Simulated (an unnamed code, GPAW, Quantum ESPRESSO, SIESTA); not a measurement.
**One structure in several programs: La2O3 (P-3m1, 5 atoms in the cell)**

Self-consistent single point.

```
CELL_PARAMETERS angstrom
      3.95908     0.00000     0.00000
     -1.97954     3.42867     0.00000
      0.00000     0.00000     6.15596
ATOMIC_POSITIONS crystal
  La 0.66667 0.33333 0.75376
  La 0.33333 0.66667 0.24624
  O  0.66667 0.33333 0.35411
  O  0.33333 0.66667 0.64589
  O  0.00000 0.00000 0.00000
```

Shared settings, as the unnamed code writes them: kpoints.mp_grid.grid = 4 4 2; scf.occupations.method = fixed. Potentials and cutoffs stand in the table.

| code | model | pressure (GPa) | largest force (eV/Å) | gap on the mesh (eV) | cutoff |
|---|---|---|---|---|---|
| Quantum ESPRESSO | PBE, GBRV 1.5 ultrasoft (PBE) pseudopotentials | -0.61 | 0.133 | 3.860 | 40 Ry |
| GPAW | PBE, GPAW PAW datasets PBE (gpaw-data 1.0.1) | – | 0.123 | 3.829 | 900 eV |
| unnamed code | PBE, default PAW files | -1.34 | 0.147 | 3.810 | default |
| SIESTA | GGA PBE, numerical atomic orbitals DZP, PseudoDojo PBE standard norm-conserving potentials (rewritten from UPF to PSML) | 1.05 | 0.138 | 3.900 | grid 300 Ry |

Size of the force on each atom (eV/Å): Sizes of forces hide their directions.

```json
[
 {"code": "Quantum ESPRESSO", "La1": "0.133", "La2": "0.133", "O3": "0.028", "O4": "0.028", "O5": "0.000"},
 {"code": "GPAW", "La1": "0.123", "La2": "0.123", "O3": "0.027", "O4": "0.027", "O5": "0.000"},
 {"code": "unnamed code", "La1": "0.147", "La2": "0.147", "O3": "0.030", "O4": "0.030", "O5": "0.000"},
 {"code": "SIESTA", "La1": "0.063", "La2": "0.063", "O3": "0.138", "O4": "0.138", "O5": "0.000"}
]
```

A dash marks a value that a program does not give, or that is left out as unsure.

Gaps are read on the mesh. They are not converged in the mesh: on the denser 7 7 4 mesh the gap is larger in Quantum ESPRESSO, GPAW and the unnamed code, and smaller in SIESTA.

The spread over the programs that give each value: pressure within 2.39 GPa; largest force within 0.024 eV/Å; gap on the mesh within 0.090 eV.

SIESTA uses small atom-centred bases, whose incompleteness enters pressures, forces and empty levels differently from a plane-wave cutoff. The unnamed code's pressure is given at a fixed set of plane waves, as the other plane-wave codes print theirs; with its correction for the finite basis it is -0.92 GPa (the shift of 0.43 GPa shows how far the cutoff is from converged). The pressure of GPAW is left out: its cutoff lies under the one at which its stress was checked. In the pressure, SIESTA (by 2.03) lies more than 1 GPa from the median of the plane-wave programs. In the force vectors, SIESTA (by 0.166) lies more than 0.08 eV/Å from the median of the plane-wave programs.

On the base mesh (7 7 4) the same programs gave: the unnamed code pressure -1.35 GPa, gap on the mesh 3.859 eV; Quantum ESPRESSO pressure -0.61 GPa, gap on the mesh 3.910 eV; GPAW gap on the mesh 3.879 eV; SIESTA pressure 1.00 GPa, gap on the mesh 3.753 eV.

The starting cell comes from a database of computed structures (which also holds hypothetical and non-ambient phases and stackings), without a prior relaxation at this level. Its lattice was rescaled by a random factor within 2.5 % of one.

Left out of this page: ABINIT (with a known weakness of the program); CP2K (on another mesh).

Keys are those of the unnamed code.
